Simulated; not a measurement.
Parameter sweep on W3N4 (Pm-3m, 7 atoms in the cell)

```
W3N4
1.0
    4.12200     0.00000     0.00000
    0.00000     4.12200     0.00000
    0.00000     0.00000     4.12200
N W
4 3
Direct
  0.50000   0.50000   0.50000
  0.50000   0.00000   0.00000
  0.00000   0.50000   0.00000
  0.00000   0.00000   0.50000
  0.50000   0.50000   0.00000
  0.00000   0.50000   0.50000
  0.50000   0.00000   0.50000
```

Base run A: LDA (PW92), default PAW files made with PBE, self-consistent single point.

Its settings: kpoints.mp_grid.grid = 4 4 4; hamiltonian.xc = lda; hamiltonian.pseudopotentials = {kind: paw} (the program's default PAW files); scf.occupations.method = cold; scf.occupations.width = 0.1 eV.

The starting cell comes from a database of published, mostly measured structures (it also holds non-ambient and calculated ones), without a prior relaxation at this level. Spin polarisation is off. In the base run, with a pressure of about 12 GPa the cell is away from its equilibrium volume at this level. The program's pressure includes its estimate of the finite-basis (Pulay) stress. Without a gap this mesh is coarse (it stands for a supercell whose shortest vector is 16 Å).

ΔF is the free energy per atom less that of run A. TS is the smearing's entropy term, which the tetrahedron method doesn't have.

Run A gave: pressure (GPa) 11.58; TS (meV/atom) 1.7.

Runs:
- B: scf.occupations.method, scf.occupations.width = gaussian, 0.05 eV
- C: scf.occupations.method, scf.occupations.width = gaussian, 0.3 eV
- D: scf.occupations.method, scf.occupations.width = fermi_dirac, 0.1 eV
- E: scf.occupations.method, scf.occupations.width = fermi_dirac, 0.3 eV
- F: scf.occupations.method, scf.occupations.width = methfessel_paxton, 0.1 eV
- G: scf.occupations.method, scf.occupations.width = methfessel_paxton, 0.2 eV
- H: scf.occupations.method, scf.occupations.width = cold, 0.05 eV
- I: scf.occupations.method, scf.occupations.width = tetrahedron, default

Problem. What does run I change against A?

Solution. The free energy falls by 36.0 meV/atom and the pressure goes from 11.58 to 11.01 GPa. The energy shift is mostly an error of the coarse 4 4 4 mesh: on a dense mesh, the tetrahedron method and narrow cold smearing would nearly agree.

Problem. What does run D change against A?

Solution. The free energy falls by 12.6 meV/atom and the pressure goes from 11.58 to 11.89 GPa.

```csv
run,ΔF (meV/atom),pressure (GPa),TS (meV/atom)
A,0.00,11.58,1.7
B,-0.04,11.54,1.0
C,-17.1,11.99,33.1
D,-12.6,11.89,24.6
E,-91.2,12.94,153.7
F,0.65,11.53,-0.3
G,0.87,11.61,-0.5
H,0.53,11.51,0.2
I,-36.0,11.01,
```

Keys are those of the program.
